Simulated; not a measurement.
Re, response to strain

The reference is Re in the hcp (Mg type) structure (space group P6_3/mmc, No. 194; a = 2.752 Å, c = 4.440 Å; relaxed with 0.1 eV smearing). Axes: x lies along a and z along c of the hexagonal cell.

Strains are applied to the cell and any free atomic positions relax; under biaxial strain the out-of-plane vector relaxes too.

Level of theory: PBEsol (PAW, without spin-orbit coupling).

Candidates:
(a) biaxial strain −0.50 %, plane normal [001], relaxed out of plane
(b) biaxial strain −1.00 %, plane normal [001], relaxed out of plane
(c) biaxial strain −2.50 %, plane normal [001], relaxed out of plane
(d) biaxial strain +0.50 %, plane normal [001], relaxed out of plane
(e) biaxial strain +2.00 %, plane normal [001], relaxed out of plane

Q: Order them by out-of-plane strain, lowest first.

A: (e) biaxial strain +2.00 %, plane normal [001], relaxed out of plane (-1.39 %), (d) biaxial strain +0.50 %, plane normal [001], relaxed out of plane (-0.34 %), (a) biaxial strain −0.50 %, plane normal [001], relaxed out of plane (+0.33 %), (b) biaxial strain −1.00 %, plane normal [001], relaxed out of plane (+0.66 %), (c) biaxial strain −2.50 %, plane normal [001], relaxed out of plane (+1.64 %)

Stability against distortions was not tested. All final runs are without spin polarisation.
